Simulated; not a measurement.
Take TiSi₂ (space group Cmcm, No. 63; a = 3.5461 Å, b = 13.5634 Å, c = 3.5798 Å) as the base. Axes: x, y, z lie along a, b, c of the conventional cell.

Computed with PBE (PAW, no spin-orbit coupling).

For the base:

```
Quantity                           Result
-----------------------------  ----------
Pressure                          0.0 GPa
Shortest interatomic distance  4.543 bohr
```

The change: strain tensor (xx, yy, zz, yz, xz, xy) = (+1.88, +0.63, −0.03, −0.43, +0.74, −0.03) %, atoms relaxed at fixed cell.

How does this affect the energy relative to the base?

The energy goes up by 6.5 meV/atom.

What does the calculation give for the pressure after the change?

The pressure (mean of the normal stresses, compression positive) goes from zero to -3.0 GPa.

Estimate the effect on the shortest interatomic distance.

The shortest interatomic distance hardly moves (4.543 bohr against 4.542 bohr).

Without a gap, meshes like the base's 14×14×13 leave anisotropic stresses uncertain by several tenths of a GPa, and small strain energies with them. Whether these cells are dynamically stable was not tested. All final runs are without spin polarisation.
